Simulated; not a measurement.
# Pressure series in CsSnBr3

The reference is CsSnBr3 in the cubic perovskite structure (space group Pm-3m, No. 221; a = 5.764 Å).

Cell and atoms are relaxed at each pressure.

Calculations: Kohn–Sham DFT with the PBEsol functional, run with PAW and 420 eV plane waves, no SOC, earlier PAW set.

Notes on the quantities. enthalpy: H = E + PV relative to the base's energy.

```
change                density  band gap       enthalpy
-----------------  ----------  --------  -------------
base               4.26 g/cm³   0.22 eV              –
pressure −2 GPa    3.79 g/cm³   0.80 eV  -0.50 eV/atom
pressure −1 GPa    4.05 g/cm³   0.49 eV  -0.25 eV/atom
pressure 0.9 GPa          ___      zero  +0.21 eV/atom
pressure 2.1 GPa   4.61 g/cm³      zero  +0.48 eV/atom
pressure 4.5 GPa   4.93 g/cm³      zero  +0.99 eV/atom
pressure 9 GPa     5.39 g/cm³      zero  +1.88 eV/atom
pressure 15 GPa           ___      zero  +2.97 eV/atom
pressure 22.5 GPa  6.39 g/cm³      zero  +4.21 eV/atom
pressure 30 GPa    6.79 g/cm³      zero  +5.37 eV/atom
```

Question: What belongs in the blanks?

Answer: 
- pressure 0.9 GPa, density: 4.42 g/cm³
- pressure 15 GPa, density: 5.88 g/cm³

A case with no gap was solved on a k-mesh chosen for an insulator, which is coarse for it. Load acts through the strain it causes; cell and atoms are relaxed under it. Whether these cells are dynamically stable was not tested. Competing high-pressure phases were not computed. The final runs are not spin-polarised. Many cubic perovskites are stable only at high temperature; tilts and polar distortions were not tested. The zero or small gap of CsSnBr3 can change with the level of theory.
